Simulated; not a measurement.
System: interstitial Cu in theta Al2O3 (charge state +1). The step: one Cu atom jumps by itself; the atom moves 1.47 Å along (0.00, 0.50, 0.00) of the unit cell; the moving atom starts with neighbours 2 O at 1.80 Å and ends with 2 O at 1.80 Å. A PBE band (plane-wave PAW, the Γ point alone, 120 host sites, 60 SCF runs with any check of the saddle's order, static, no finite-size correction) gives a forward barrier of 0.13 eV. The program found a first-order saddle point. The host's phase is taken as given; its stability against other phases was not computed. The charge state is imposed; whether it is stable for some Fermi level was not computed. Sites that were not tried may lie lower.

Single points at the band's start and saddle point can refine it. Rough cost of one point, in units of the band's mean SCF on the same machine:

```tsv
Level	Cost of one point
PBE, a 2×2×2 k-point mesh shifted by half a step	about 7
r2SCAN at 500 eV, the Γ point alone	about 3
```

Q: Which of these move the barrier by more than 0.1 eV, and how far does each move it?

A: Not one does. PBE, a 2×2×2 k-point mesh shifted by half a step: -0.01 eV; r2SCAN at 500 eV, the Γ point alone: -0.02 eV. Each functional is compared with PBE at the same k-points.

The program is an electronic-structure code.
